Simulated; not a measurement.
# Mg2Si under a change: pressure 15 GPa

Start from Mg2Si (space group Fm-3m, No. 225; a = 6.338 Å).

Perturbation: cell and atoms relaxed at a pressure of 15 GPa.

Method: Kohn–Sham DFT with the r2SCAN functional, run with PAW and 500 eV plane waves, scalar-relativistic without spin-orbit coupling. Γ-centred 9×9×9 mesh, Fermi–Dirac width 0.05 eV.

```json
[
 {"quantity": "volume per atom", "base": "21.22 Å³", "changed": "17.71 Å³", "shift": "-3.51 Å³"},
 {"quantity": "density", "base": "2.00 g/cm³", "changed": "2.40 g/cm³", "shift": "+0.40 g/cm³"},
 {"quantity": "shortest interatomic distance", "base": "2.744 Å", "changed": "2.584 Å", "shift": "-0.1606 Å"},
 {"quantity": "band gap", "base": "0.45 eV", "changed": "0.20 eV", "shift": "-0.241 eV"},
 {"quantity": "gap character", "base": "indirect, Γ → X", "changed": "indirect, Γ → X", "shift": "–"},
 {"quantity": "smallest direct gap", "base": "2.48 eV", "changed": "2.48 eV", "shift": "0.00 eV"},
 {"quantity": "width of the top valence band", "base": "2.74 eV", "changed": "3.18 eV", "shift": "+0.44 eV"},
 {"quantity": "electron mass", "base": "0.56 mₑ along k, 0.19 mₑ across (at X)", "changed": "0.57 mₑ along k, 0.18 mₑ across (at X)", "shift": "–"},
 {"quantity": "hole mass (degenerate bands, along [100])", "base": "0.17, 0.34, 0.34 mₑ (at Γ)", "changed": "0.22, 0.34, 0.34 mₑ (at Γ)", "shift": "–"}
]
```

Final structure:

```
Mg2Si
1.0
    0.00000     2.98353     2.98353
    2.98353     0.00000     2.98353
    2.98353     2.98353     0.00000
Si Mg
1 2
Direct
  0.00000   0.00000   0.00000
  0.25000   0.25000   0.25000
  0.75000   0.75000   0.75000
```

Load acts through the strain it causes; cell and atoms are relaxed under it. Effective masses come from finite differences of ±0.01 Å⁻¹. Along k means along the line from Γ to the band edge. No phonon test of stability was made. Competing high-pressure phases were not computed. The zero or small gap of Mg2Si under pressure 15 GPa can change with the level of theory.
